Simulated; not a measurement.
Co2P, response to strain

Start from Co2P (space group P-62m, No. 189; a = 5.6557 Å, c = 3.3597 Å; ferromagnetic; a cell from a computed database, its experimental status unchecked). Axes: x lies along a and z along c of the hexagonal cell.

Strains are applied to the cell and any free atomic positions relax; under biaxial strain the out-of-plane vector relaxes too; under stress the whole cell relaxes.

Level of theory: Kohn–Sham DFT with the PBEsol functional, run with PAW and 420 eV plane waves, no spin-orbit coupling.

Notes on the quantities. pressure: mean of the normal stresses, compression positive; energy relative to the base: free energy F.

| case | pressure | shortest interatomic distance | largest site moment | energy relative to the base |
|---|---|---|---|---|
| base | 0.0 GPa | 2.129 Å | 0.76 μB | 0 meV/atom |
| biaxial strain −4.31 %, plane normal [001], relaxed out of plane | 14.9 GPa | 2.048 Å | 0.70 μB | – |
| isotropic strain −1.30 % | 11.1 GPa | 2.103 Å | 0.72 μB | +13 meV/atom |
| isotropic strain +2.62 % | -16.6 GPa | 2.178 Å | 0.84 μB | +47 meV/atom |
| uniaxial stress, 5 GPa compression along x | – | 2.096 Å | 0.88 μB | +3.1 meV/atom |

Other magnetic orders, which the real material may have, were not ruled out. Without a gap, meshes like the base's 10×10×14 leave anisotropic stresses uncertain by several tenths of a GPa, and small strain energies with them. Beyond what the load breaks, stability against distortions was not tested.
